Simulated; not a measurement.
Response to strain in KI

Base system: KI in the rock salt structure (space group Fm-3m, No. 225).

```
KI
1.0
    0.00000     3.50280     3.50280
    3.50280     0.00000     3.50280
    3.50280     3.50280     0.00000
K I
1 1
Direct
  0.00000   0.00000   0.00000
  0.50000   0.50000   0.50000
```

Cartesian axes are those of the cell as printed.

Strains are applied to the cell and any free atomic positions relax; under biaxial strain the out-of-plane vector relaxes too.

Method: PBEsol/PAW, without spin-orbit coupling.

| biaxial strain, plane normal [111], relaxed out of plane (%) | band gap (eV) |
|---|---|
| 0 | 3.87 |
| 0.42 | 3.85 |
| 0.83 | 3.83 |
| 1.25 | 3.80 |
| 1.67 | 3.78 |
| 2.08 | ? |
| 2.5 | 3.73 |

**Question.** Fit E_g = E₀ + Dε (ε in %) to the rows shown and predict the withheld row.

**Answer.** Least squares on the printed values gives E₀ = 3.87 eV, D = -56.6 meV per % of strain (largest residual 0.00 eV); this predicts 3.76 eV, and the run gives 3.75 eV, in agreement.

With I present, leaving out spin-orbit coupling can change the band edges. No phonon test of stability was made.
